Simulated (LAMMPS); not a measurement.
LAMMPS 22 Jul 2025, classical MD, Tersoff (GaN.tersoff): GaN, 2744 atoms.

```yaml
task: MD, nve
potential: Tersoff, GaN.tersoff
copies_of_the_repeat_unit: 7×7×7
shape (slab and sphere leave vacuum in the box): bulk
steps: 2000
timestep: 1 fs
thermo: 50
newton: on (default)
atom_modify sort (bins of 2 Å where set): 1000 (default)
comm_style: brick (default)
box: 22.3 × 38.7 × 36.3 Å
start: generated wurtzite lattice, warmed in an untimed run
```

All runs start from one configuration, warmed at this fixed volume for 1000 steps under a thermostat at 100 K. The run at a skin of 2 Å has a mean temperature of 99.1 K and a mean pressure of -0.3 GPa.

Each setting ran once; only counts and results are compared.

With neigh_modify every 1 delay 0 check yes, skins of 0.1, 0.3, 0.5, 1, 1.5, 2, 3 Å were run. Further schedules:
- skin 0.3 Å, every 1 delay 10 check yes
- skin 0.3 Å, every 10 delay 0 check yes
- skin 1 Å, every 1 delay 10 check yes
- skin 0.3 Å, every 100 delay 0 check no
- skin 1 Å, every 10 delay 0 check yes
- skin 2 Å, every 100 delay 0 check no
- skin 2 Å, every 20 delay 0 check no

A schedule rebuilds too seldom if it shows a dangerous build, rebuilds less often than the check at every step does at that skin, or fails.

Which schedules can miss pairs here, and how do rebuilds depend on the skin?

With the check at every step the rebuilds are 371 at 0.1 Å, 77 at 0.3 Å, 0 at 0.5 Å, 0 at 1 Å, 0 at 1.5 Å, 0 at 2 Å, 0 at 3 Å. Too seldom: skin 0.3 Å, every 10 delay 0 check yes; skin 0.3 Å, every 100 delay 0 check no.

| setting | rebuilds | dangerous builds | list entries an atom | change of the total energy (meV/atom) |
|---|---|---|---|---|
| skin 0.1 Å, every 1 delay 0 check yes | 371 | — | 12.2 | +0.0014 |
| skin 0.3 Å, every 1 delay 0 check yes | 77 | — | 17.0 | +0.0014 |
| skin 0.5 Å, every 1 delay 0 check yes | 0 | — | 17.0 | +0.0014 |
| skin 1 Å, every 1 delay 0 check yes | 0 | — | 26.0 | +0.0014 |
| skin 1.5 Å, every 1 delay 0 check yes | 0 | — | 37.6 | +0.0014 |
| skin 2 Å, every 1 delay 0 check yes | 0 | — | 47.0 | +0.0014 |
| skin 3 Å, every 1 delay 0 check yes | 0 | — | 84.6 | +0.0014 |
| skin 0.3 Å, every 1 delay 10 check yes | 77 | 0 | 17.0 | +0.0014 |
| skin 0.3 Å, every 10 delay 0 check yes | 64 | 0 | 17.0 | +0.0014 |
| skin 1 Å, every 1 delay 10 check yes | 0 | 0 | 26.0 | +0.0014 |
| skin 0.3 Å, every 100 delay 0 check no | 20 | not counted | 17.0 | +0.0014 |
| skin 1 Å, every 10 delay 0 check yes | 0 | 0 | 26.0 | +0.0014 |
| skin 2 Å, every 100 delay 0 check no | 20 | not counted | 47.0 | +0.0014 |
| skin 2 Å, every 20 delay 0 check no | 100 | not counted | 47.0 | +0.0014 |

Where the energy changes as in the checked runs, the late rebuilds cost nothing that shows in this run. List entries are as LAMMPS prints them (Ave neighs/atom).
